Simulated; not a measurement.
Output of an unnamed-code run (abridged):

```
WARN basis.ecutwfc = 930 eV, the default
WARN dft: RAYON_NUM_THREADS=1 ignored (pool sized by the plan → 1); use --threads N
basis.fft_grid_basis auto: the FFT boxes are laid along the combinations [[1, 0, 1], [0, 1, 1], [0, 0, 1]] of the cell's own vectors, 3.907, 3.907 and 6.735 Å …
Pseudopotentials: kind: paw
Pseudopotential: Ca, paw, valence charge 10
Pseudopotential: La, paw, valence charge 11
Pseudopotential: Fe, paw, valence charge 16
Pseudopotential: O, paw, valence charge 6
Crystal: 7 atoms, lattice volume = 93.746 Å³
Basis set: ecut = 930 eV, 6095 PW (Γ), FFT grids on a1+a3, a2+a3, a3, exchange–correlation on 90×90×150 points (8 copies of the dense FFT grid, shifted against one another)
Bands: 40, of which v1, the nominal top of the filled ones, is band 31 counted from 1 (30 counted from 0)
Symmetry: 8 space group operations
Space group: I4mm (ITA 107), of the structure as read, at distance tolerance 4.5e-5 Å
Magnetic group: BNS 107.227 (UNI 887), of the structure as read, at distance tolerance 4.5e-5 Å
k-points: 28 of 216 (time reversal used)
PAW frozen core: Ca, regenerated for the run's functional, and the local potential with it
PAW frozen core: La, regenerated for the run's functional, and the local potential with it
PAW frozen core: Fe, regenerated for the run's functional, and the local potential with it
PAW frozen core: O, regenerated for the run's functional, and the local potential with it
Initial density: superposition of atomic densities (chi_scale 0.1, normalization cell, long waves kept (reshape's long-wave potential 0.05 eV rms))
Starting moments: Σ|m| = 4 μB on 1 of 7 sites
Initial wavefunctions: pseudopotential atomic-orbital guess
Eigensolver: davidson
Functional: x = pbesol(κ = 0.804, μ = 0.12345679012345678), c = pbesol(β = 0.046)
SCF iter   1: F=—  HF=-14683.259713 eV  |F-HF|=—  |Δ(HF+E_count)|=         —  Δρ=5.69e-2 (↑4.92e-2 ↓5.69e-2)  dr2=1.20e1  dr2_m=4.64e-1  M=4.826 μB ∫|m|=4.826 μB  β_m=1.00  ethr=3.10e-3  ⟨swp⟩=12.4  Hψ=11292  notcnv=0
all-band conjugate gradients solve this SCF's bands
preconditioner: auto → Kerker (q_TF=auto, 2.540 Å⁻¹)
spin=Collinear: Kerker preconditioning applied to the charge; magnetization (m = ρ↑ − ρ↓) channel mixes plain (no charge-response kernel on spin).
SCF iter   2: F=—  HF=-14682.124092 eV  |F-HF|=—  |Δ(HF+E_count)|=    1.14e0  Δρ=2.13e-2 (↑1.94e-2 ↓2.13e-2)  dr2=2.19e0  dr2_m=4.96e-2  M=4.978 μB ∫|m|=4.981 μB  β_m=1.00  ethr=3.10e-3  ⟨swp⟩=3.9  Hψ=4826  notcnv=0  defer=175
SCF iter   3: F=—  HF=-14681.885419 eV  |F-HF|=—  |Δ(HF+E_count)|=   2.39e-1  Δρ=1.31e-2 (↑1.31e-2 ↓1.29e-2)  dr2=1.12e0  dr2_m=2.89e-3  M=5.000 μB ∫|m|=5.007 μB  β_m=1.00  ethr=3.10e-3  ⟨swp⟩=2.5  Hψ=3122  notcnv=0  defer=190
   [... lines left out ...]
SCF iter  15: F=—  HF=-14681.688450 eV  |F-HF|=—  |Δ(HF+E_count)|=   1.04e-7  Δρ=8.00e-6 (↑3.79e-6 ↓8.00e-6)  dr2=1.06e-7  dr2_m=8.66e-9  M=5.000 μB ∫|m|=5.015 μB  β_m=0.86  ethr=1.08e-9  ⟨swp⟩=2.7  Hψ=3298  notcnv=0  defer=241
iter 16 met the thresholds in force, and the SCF goes on: an eigenvalue changes by 0.063 meV, over its tolerance of 0.056 meV (output.eigenvalues, Limitations)
SCF iter  16: F=-14681.688450 eV  HF=-14681.688450 eV  |F-HF|=6.68e-10  |Δ(HF+E_count)|=   1.16e-9  Δρ=1.30e-6 (↑1.23e-6 ↓1.30e-6)  dr2=4.70e-9  dr2_m=5.28e-10  M=5.000 μB ∫|m|=5.015 μB  β_m=0.93  ethr=1.64e-10  ⟨swp⟩=14.4  Hψ=12139  notcnv=0
SCF iter  17: F=-14681.688450 eV  HF=-14681.688450 eV  |F-HF|=5.28e-11  |Δ(HF+E_count)|=   2.04e-9  Δρ=4.77e-7 (↑4.06e-7 ↓4.77e-7)  dr2=7.00e-10  dr2_m=4.52e-12  M=5.000 μB ∫|m|=5.015 μB  ethr=7.70e-12  ⟨swp⟩=1.0  Hψ=5692  notcnv=0
SCF 1 converged in 17 iterations: F = -14681.688450 eV  dr2 = 7.00e-10
SCF converged after 17 iterations
an eigenvalue changed by more than its tolerance at an iteration that met the thresholds in force, so the SCF went on 1 time …
Magnetization: 5.0000 μB (33.0000 up, 28.0000 down)
Absolute magnetization: 5.0150 μB (∫|ρ↑−ρ↓|, with the PAW one-centre terms)
Spin contamination: 0.0051 ħ² per cell (⟨S²⟩ above its minimum at these occupations)
Per-site moments (μB) at R_I (Å): [(0.0033426413725638044, 0.9370925602500002), (0.009119876420697849, 0.9394744425000001), (3.9235105651019055, 0.8071852622747371), (0.09142532842477628, 0.9188990497499993), (0.12174296695962654, [...]
Free energy (F): -14681.688450 eV
Harris-Foulkes:  -14681.688450 eV  (|F-HF|=5.28e-11)
Internal energy: -14681.688450 eV  (E = F + TS)
E sigma→0 (E₀):  -14681.688450 eV
Fermi energy:    11.552798 eV
--- Per-component energies (eV) ---
  E_band       = -459.117065
  E_kinetic    = 2110.700839
  E_local      = -6922.436139  (includes V_loc(G=0)·N_el)
  E_nonlocal   = 1269.167435
  E_hartree    = 2161.784322
  E_xc         = -795.706102
  E_vxc        = -988.246175  (∫ρ·V_xc dr)
  E_hubbard    = 1.755312  (on-site DFT+U / exact-exchange correction)
  E_vhub       = -11.792381  (the Hubbard potential's part of the band-sum identity)
  E_paw        = -7934.105461  (= ΣΔE_a)
  E_vpaw       = -240.079773  (= ΣTr[D̂ρ^β])
  E_aug_tail   = 0.000026  (compensation charges beyond the density's cutoff)
  E_ewald      = -4573.449696
  E_core_change = 0.601014  (= ΣΔE_core)
  E_smearing   = -0.000000  (= −TS)
  E_closure    = 0.000000  (closes the sum)
  Σ components = -14681.688450   (vs F -14681.688450, Δ=0.00e0)
--- Forces (eV/Å), atoms counted from 1 ---
  atom   1  Ca     0.00000000     0.00000000     0.03468790
  atom   2  La     0.00000000    -0.00000000     0.09708171
  atom   3  Fe     0.00000000    -0.00000000     0.08847825
  atom   4  O     -0.00000000     0.00000000    -0.06052047
  atom   5  O     -0.00000000    -0.00000000     0.00186490
  atom   6  O     -0.00000000    -0.00000000    -0.08079607
   [... lines left out ...]
       -4.535959      -0.000000      -0.000000
       -0.000000      -4.535959      -0.000000
       -0.000000      -0.000000      -4.429609
  P = ⅓ Tr σ = -4.5005 GPa (-45.005 kbar)
  The stress holds the Pulay correction. Without it, at fixed plane waves, as pw.x and ABINIT print it: P = -4.5055 GPa
--- Band table (eV; the first three rows and the last of 56) ---
  k-point 0 ↑: bands = ["-80.8761", "-46.9689", "-46.9688", "-46.9562", "-28.7997", "-20.5202", "-10.1015", "-9.9483", "-9.9264", "-7.9748", "-7.1987", "-6.8536", "-5.9554", "-4.1224", "-3.7909", "-3.3054", "2.6603", "2.6874", "2.6999", "3.1438", [...]
  k-point 1 ↑: bands = ["-80.8760", "-46.9696", "-46.9695", "-46.9561", "-28.7943", "-20.4672", "-10.0443", "-9.9981", "-9.9923", "-7.6110", "-7.2755", "-6.8430", "-5.9412", "-4.1474", "-3.9412", "-3.4652", "1.9339", "2.3308", "2.3874", "2.6325", [...]
  k-point 2 ↑: bands = ["-80.8761", "-46.9699", "-46.9699", "-46.9561", "-28.7917", "-20.4416", "-10.0275", "-10.0239", "-9.9930", "-7.3123", "-7.3008", "-6.9111", "-5.8281", "-4.1599", "-4.1539", "-3.7240", "1.4920", "1.9768", "2.2364", "2.5343", [...]
  k-point 27 ↓: bands = ["-75.8806", "-42.1009", "-42.0764", "-42.0757", "-28.7966", "-20.5226", "-10.0798", "-9.9375", "-9.8854", "-7.8254", "-6.5187", "-6.2487", "-5.7600", "-4.0585", "-3.8359", "-3.3096", "5.9079", "6.1783", "6.6909", "7.2925", [...]
Occupation matrices written to occupation_matrices
```

The structure:

```xyz
7
Lattice="-1.9533 1.9533 6.1428 1.9533 -1.9533 6.1428 1.9533 1.9533 -6.1428" Properties=species:S:1:pos:R:3 pbc="T T T"
Ca     0.0000     0.0000     7.8783
La     0.0000     0.0000     4.3899
Fe     0.0000     0.0000     0.0920
O      0.0000     0.0000    10.1500
O      0.0000     0.0000     2.1124
O      0.0000     1.9533     6.1171
O      1.9533     0.0000     6.1171
```
Moments meant for the start (each program seeds them in its own way; μB, in the order of the atoms Ca La Fe O O O O): 0.0 0.0 4.0 0.0 0.0 0.0 0.0.

Problem. Reconstruct the input of this run.

Solution. Other spellings and defaults could give the same log, and not every line can be read from it. The input that was run (DFT, PBEsol+U, plane waves, harder PAW files (source: dft) made with PBE):

Unnamed-code input:
```yaml
# CaLaFeO4
crystal:
  lattice:
    - [-1.95327000, 1.95327000, 6.14282500]
    - [1.95327000, -1.95327000, 6.14282500]
    - [1.95327000, 1.95327000, -6.14282500]
  atoms:
    - { symbol: Ca, position_ang: [-0.00000000, 0.00000000, 7.87829592] }
    - { symbol: La, position_ang: [-0.00000000, 0.00000000, 4.38990846] }
    - { symbol: Fe, position_ang: [0.00000000, -0.00000000, 0.09201952], spin: 4.0 }
    - { symbol: O, position_ang: [0.00000000, -0.00000000, 10.15003546] }
    - { symbol: O, position_ang: [0.00000000, -0.00000000, 2.11239466] }
    - { symbol: O, position_ang: [0.00000000, 1.95327000, 6.11714799] }
    - { symbol: O, position_ang: [1.95327000, 0.00000000, 6.11714799] }
kpoints:
  mp_grid: { grid: [6, 6, 6], shift: [0.5, 0.5, 0.5] }
hamiltonian:
  xc: pbesol
  pseudopotentials: { kind: paw, source: dft }
  hubbard:
    sites:
      - { species: Fe, l: d, u_eff: 5.3 }
    projectors: ortho-atomic
magnetization:
  spin_polarized: true
scf:
  occupations: { method: gaussian, width: 0.02 }
output:
  forces: true
  eigenvalues: true
  stress: true
```

The starting cell comes from a database of computed structures (which also holds hypothetical and non-ambient phases and stackings), without a prior relaxation at this level. With one magnetic atom in the cell only a parallel order is possible. With U or open f shells several self-consistent states can exist. With a pressure of about -5 GPa the cell is away from its equilibrium volume at this level. The unnamed code's pressure includes its estimate of the finite-basis (Pulay) stress. The shifted mesh does not hold Γ, so a gap read on it misses any band edge there.

The unnamed code is an electronic-structure program.
